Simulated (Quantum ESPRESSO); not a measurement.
**Input and output of a self-consistent single point for NbNiTe2 (Pmna, 16 atoms in the cell) (Quantum ESPRESSO)**

Computed with LDA (PZ), GBRV 1.5 ultrasoft (LDA) pseudopotentials (plane waves; Quantum ESPRESSO).

Input as run:

```fortran
&control
   calculation = 'scf'
   prefix = 'run'
   outdir = './out'
   pseudo_dir = './'
   verbosity = 'high'
   tprnfor = .true.
   tstress = .true.
/
&system
   ibrav = 0
   nat = 16
   ntyp = 3
   ecutwfc = 50
   ecutrho = 400
   occupations = 'smearing'
   smearing = 'marzari-vanderbilt'
   degauss = 0.0073499
/
&electrons
   conv_thr = 1.0d-10
   mixing_beta = 0.3
/
ATOMIC_SPECIES
Nb    92.9064  nb_lda_v1.uspp.F.UPF
Ni    58.6934  ni_lda_v1.4.uspp.F.UPF
Te   127.6000  te_lda_v1.uspp.F.UPF
ATOMIC_POSITIONS angstrom
Nb    1.63657023    0.00000000    3.16949000
Nb    6.34630977    0.00000000    3.16949000
Nb    2.35486977    0.00000000    0.00000000
Nb    5.62801023    0.00000000    0.00000000
Ni    0.00000000    6.62862198    5.43865467
Ni    0.00000000    0.87380802    0.90032533
Ni    3.99144000    0.87380802    2.26916467
Ni    3.99144000    6.62862198    4.06981533
Te    0.00000000    1.61534820    4.75810178
Te    0.00000000    5.88708180    1.58087822
Te    3.99144000    5.88708180    1.58861178
Te    3.99144000    1.61534820    4.75036822
Te    1.99572000    5.18410411    4.75423500
Te    5.98716000    2.31832589    1.58474500
Te    1.99572000    2.31832589    1.58474500
Te    5.98716000    5.18410411    4.75423500
K_POINTS automatic
3 3 3  0 0 0
CELL_PARAMETERS angstrom
   7.98288000     0.00000000     0.00000000
   0.00000000     7.50243000     0.00000000
   0.00000000     0.00000000     6.33898000
```

Output (repeated stretches shortened):

```
     Message from routine setup:
     using ibrav=0 with symmetry is DISCOURAGED, use correct ibrav instead
     G-vector sticks info
     --------------------
     sticks:   dense  smooth     PW     G-vecs:    dense   smooth      PW
     Sum        6799    3401    919               345951   122281   17069

     bravais-lattice index     =            0
     lattice parameter (alat)  =      15.0855  a.u.
     unit-cell volume          =    2561.9906 (a.u.)^3
     number of atoms/cell      =           16
     number of atomic types    =            3
     number of electrons       =       172.00
     number of Kohn-Sham states=          103
     kinetic-energy cutoff     =      50.0000  Ry
     charge density cutoff     =     400.0000  Ry
     scf convergence threshold =      1.0E-10
     mixing beta               =       0.3000
     number of iterations used =            8  plain     mixing
     Exchange-correlation= SLA  PZ   NOGX NOGC
                           (   1   1   0   0   0   0   0)

     crystal axes: (cart. coord. in units of alat)
               a(1) = (   1.000000   0.000000   0.000000 )
               a(2) = (   0.000000   0.939815   0.000000 )
               a(3) = (   0.000000   0.000000   0.794072 )

     reciprocal axes: (cart. coord. in units 2 pi/alat)
               b(1) = (  1.000000  0.000000  0.000000 )
               b(2) = (  0.000000  1.064039  0.000000 )
               b(3) = (  0.000000  0.000000  1.259332 )

     ./nb_lda_v1.uspp.F.UPF
     Pseudo is Ultrasoft + core correction, Zval = 13.0
     Using radial grid of  887 points,  6 beta functions with:
     Q(r) pseudized with  6 coefficients,  rinner =    1.000   1.000   1.000
                                                       1.000   1.000

     ./ni_lda_v1.4.uspp.F.UPF
     Pseudo is Ultrasoft + core correction, Zval = 18.0
     Using radial grid of  865 points,  6 beta functions with:
   [... lines left out ...]
        14        Te     tau(  14) = (  0.7500000  0.3090100  0.2500000  )
        15        Te     tau(  15) = (  0.2500000  0.3090100  0.2500000  )
        16        Te     tau(  16) = (  0.7500000  0.6909900  0.7500000  )

     number of k points=     8  Marzari-Vanderbilt smearing, width (Ry)=  0.0073
                       cart. coord. in units 2pi/alat
        k(    1) = (   0.0000000   0.0000000   0.0000000), wk =   0.0740741
        k(    2) = (   0.0000000   0.0000000   0.4197773), wk =   0.1481481
        k(    3) = (   0.0000000   0.3546798   0.0000000), wk =   0.1481481
        k(    4) = (   0.0000000   0.3546798   0.4197773), wk =   0.2962963
        k(    5) = (   0.3333333   0.0000000   0.0000000), wk =   0.1481481
        k(    6) = (   0.3333333   0.0000000   0.4197773), wk =   0.2962963
        k(    7) = (   0.3333333   0.3546798   0.0000000), wk =   0.2962963
        k(    8) = (   0.3333333   0.3546798   0.4197773), wk =   0.5925926

     Dense  grid:   345951 G-vectors     FFT dimensions: ( 100,  96,  80)

     Smooth grid:   122281 G-vectors     FFT dimensions: (  72,  64,  54)

     Initial potential from superposition of free atoms

     starting charge     163.9899, renormalised to     172.0000
     Self-consistent Calculation

     iteration #  1     ecut=    50.00 Ry     beta= 0.30
     Davidson diagonalization with overlap

---- Real-time Memory Report at c_bands before calling an iterative solver
          1160 MiB given to the printing process from OS
           432 MiB allocation reported by mallinfo(arena+hblkhd)
------------------
     ethr =  1.00E-02,  avg # of iterations =  3.0

     total energy              =   -2037.18295994 Ry
     estimated scf accuracy    <      59.86229547 Ry

     iteration #  2     ecut=    50.00 Ry     beta= 0.30
     Davidson diagonalization with overlap

---- Real-time Memory Report at c_bands before calling an iterative solver
          1458 MiB given to the printing process from OS
           482 MiB allocation reported by mallinfo(arena+hblkhd)
------------------
     ethr =  1.00E-02,  avg # of iterations =  3.5

     total energy              =   -2056.70275256 Ry
     estimated scf accuracy    <      57.71761471 Ry

     iteration #  3     ecut=    50.00 Ry     beta= 0.30
   [... lines left out ...]
------------------
     ethr =  1.00E-02,  avg # of iterations =  2.0

     total energy              =   -2055.17681643 Ry
     estimated scf accuracy    <      12.38911157 Ry

   [... 14 blocks of this kind left out ...]

     iteration # 18     ecut=    50.00 Ry     beta= 0.30
     Davidson diagonalization with overlap

---- Real-time Memory Report at c_bands before calling an iterative solver
          1502 MiB given to the printing process from OS
           521 MiB allocation reported by mallinfo(arena+hblkhd)
------------------
     ethr =  6.19E-13,  avg # of iterations =  2.0

     total energy              =   -2057.97693280 Ry
     estimated scf accuracy    <          1.3E-10 Ry

     iteration # 19     ecut=    50.00 Ry     beta= 0.30
     Davidson diagonalization with overlap

---- Real-time Memory Report at c_bands before calling an iterative solver
          1502 MiB given to the printing process from OS
           521 MiB allocation reported by mallinfo(arena+hblkhd)
------------------
     ethr =  1.00E-13,  avg # of iterations =  1.9
     End of self-consistent calculation

          k = 0.0000 0.0000 0.0000 ( 15297 PWs)   bands (ev):

   -92.8118 -92.8118 -92.8064 -92.8064 -53.7599 -53.7595 -53.7542 -53.7540
   -53.6482 -53.6482 -53.6221 -53.6221 -53.6010 -53.6010 -53.5764 -53.5764
   -45.5307 -45.5193 -45.5070 -45.4962 -21.8111 -21.7907 -21.7123 -21.7090
   -21.6881 -21.6869 -21.6730 -21.6559 -21.5630 -21.5472 -21.5188 -21.5002
    -3.2398  -2.2327  -2.0458  -1.9410  -1.8495  -1.6064  -1.5895  -1.3317
     3.5996   3.6145   4.1475   4.3999   5.1665   5.2065   5.2808   5.3469
     5.5404   5.5464   5.6967   5.7671   5.7732   5.7792   6.1182   6.2812
     6.2906   6.3367   6.5703   6.7419   6.9942   7.0154   7.0605   7.0907
     7.1653   7.2215   7.3444   7.3606   7.3624   7.6387   7.7259   7.8083
     7.8827   8.0144   8.0233   8.1632   8.1946   8.4051   8.4228   8.5995
     8.7887   9.0991   9.2279   9.2303   9.3924   9.4543   9.6578  10.2608
    10.4356  10.5819  11.1307  11.2465  11.2638  11.3237  11.3670  11.4468
    11.7323  11.7981  11.9285  11.9312  12.1019  12.3105  12.6529

     occupation numbers
     1.0000   1.0000   1.0000   1.0000   1.0000   1.0000   1.0000   1.0000
     1.0000   1.0000   1.0000   1.0000   1.0000   1.0000   1.0000   1.0000
     1.0000   1.0000   1.0000   1.0000   1.0000   1.0000   1.0000   1.0000
     1.0000   1.0000   1.0000   1.0000   1.0000   1.0000   1.0000   1.0000
     1.0000   1.0000   1.0000   1.0000   1.0000   1.0000   1.0000   1.0000
     1.0000   1.0000   1.0000   1.0000   1.0000   1.0000   1.0000   1.0000
     1.0000   1.0000   1.0000   1.0000   1.0000   1.0000   1.0000   1.0000
     1.0000   1.0000   1.0000   1.0000   1.0000   1.0000   1.0000   1.0000
     1.0000   1.0000   1.0000   1.0000   1.0000   1.0000   1.0000   1.0000
     1.0000   1.0000   1.0000   1.0000   1.0000   1.0000   1.0000   1.0000
     1.0000   1.0000   1.0000   1.0000   1.0035   1.0271   0.5027   0.0000
     0.0000   0.0000   0.0000   0.0000   0.0000   0.0000   0.0000   0.0000
     0.0000   0.0000   0.0000   0.0000   0.0000   0.0000   0.0000

          k = 0.0000 0.0000 0.4198 ( 15275 PWs)   bands (ev):

   [... lines left out ...]
     the Fermi energy is     9.6721 ev
!    total energy              =   -2057.97693280 Ry
   [... lines left out ...]
     atom    4 type  1   force =     0.00092162    0.00000000    0.00000000
     atom    5 type  2   force =    -0.00000000    0.00977882    0.00035213
     atom    6 type  2   force =     0.00000000   -0.00977882   -0.00035213
     atom    7 type  2   force =     0.00000000   -0.00977882    0.00035213
     atom    8 type  2   force =     0.00000000    0.00977882   -0.00035213
     atom    9 type  3   force =     0.00000000   -0.00902240   -0.00246523
     atom   10 type  3   force =     0.00000000    0.00902240    0.00246523
     atom   11 type  3   force =     0.00000000    0.00902240   -0.00246523
     atom   12 type  3   force =     0.00000000   -0.00902240    0.00246523
     atom   13 type  3   force =     0.00000000    0.01015753    0.00000000
     atom   14 type  3   force =     0.00000000   -0.01015753    0.00000000
     atom   15 type  3   force =     0.00000000   -0.01015753    0.00000000
     atom   16 type  3   force =     0.00000000    0.01015753    0.00000000

     Total force =     0.033897     Total SCF correction =     0.000010

          total   stress  (Ry/bohr**3)                   (kbar)     P=      -46.08
  -0.00034790   0.00000000   0.00000000          -51.18        0.00        0.00
   0.00000000  -0.00025230   0.00000000            0.00      -37.11        0.00
   0.00000000   0.00000000  -0.00033959            0.00        0.00      -49.96

   JOB DONE.
```

The run converged in 19 iterations.

The starting cell comes from a database of computed structures (which also holds hypothetical and non-ambient phases and stackings), without a prior relaxation at this level. Spin polarisation is off, so a magnetic state, if there is one, cannot be reached. With a pressure of about -5 GPa the cell is away from its equilibrium volume at this level.

Cost on one core of a shared machine: roughly 10 min.
